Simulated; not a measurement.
**Response to strain in PbF2**

The reference is PbF2 in the fluorite structure (space group Fm-3m, No. 225).

```
CELL_PARAMETERS angstrom
      0.00000     3.00037     3.00037
      3.00037     0.00000     3.00037
      3.00037     3.00037     0.00000
ATOMIC_POSITIONS crystal
  Pb 0.00000 0.00000 0.00000
  F  0.25000 0.25000 0.25000
  F  0.75000 0.75000 0.75000
```

Cartesian axes are those of the cell as printed.

Strains are applied to the cell and any free atomic positions relax; under biaxial strain the out-of-plane vector relaxes too.

Level of theory: Kohn–Sham DFT with the PBE functional, run with PAW and 420 eV plane waves, no SOC.

Candidates:
(a) biaxial strain −2.50 %, plane normal [001], relaxed out of plane
(b) biaxial strain +0.50 %, plane normal [001], relaxed out of plane
(c) biaxial strain +1.00 %, plane normal [001], relaxed out of plane
(d) biaxial strain −2.00 %, plane normal [001], relaxed out of plane
(e) biaxial strain +2.00 %, plane normal [001], relaxed out of plane

Notes on the quantities. in-plane stress: mean in-plane stress (compression positive).

Q: Order them by in-plane stress, lowest first.

A: (e) biaxial strain +2.00 %, plane normal [001], relaxed out of plane (-2.1 GPa), (c) biaxial strain +1.00 %, plane normal [001], relaxed out of plane (-1.0 GPa), (b) biaxial strain +0.50 %, plane normal [001], relaxed out of plane (-0.5 GPa), (d) biaxial strain −2.00 %, plane normal [001], relaxed out of plane (+2.1 GPa), (a) biaxial strain −2.50 %, plane normal [001], relaxed out of plane (+2.7 GPa)

Whether these cells are dynamically stable was not tested.
